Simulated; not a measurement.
For SiF₄ (I-43m, No. 217), LDA (plane waves, PAW) gives:

```
Quantity                             Result
-----------------------------  ------------
lattice parameter a                 5.135 Å
bulk modulus B0                    13.9 GPa
cohesive energy                5.76 eV/atom
band gap at the measured cell       7.70 eV
```

### Question
What does r²SCAN (PAW) give for the same quantities?

### Answer

- lattice constant a: 5.367 Å (rises by 4.5 %)
- bulk modulus: 7.7 GPa (drops by 45 %)
- cohesive energy: 5.02 eV/atom (falls by 0.74 eV/atom)
- band gap at the measured cell: 8.92 eV (rises by 1.22 eV)

Changes are worked out from the printed values.

Unless a cell is named, each level is at its own relaxed cell (LDA 13.54, r²SCAN 15.46 Å³/atom).

Density-functional gaps are differences of (generalised) Kohn–Sham levels.

Caveats: the relaxation could not lower the start's symmetry, so the cell can be a saddle point above a distorted one (LDA, r²SCAN). The program's density-functional and Hartree–Fock values are scalar-relativistic unless marked +SOC, with PAW data made under PBE.
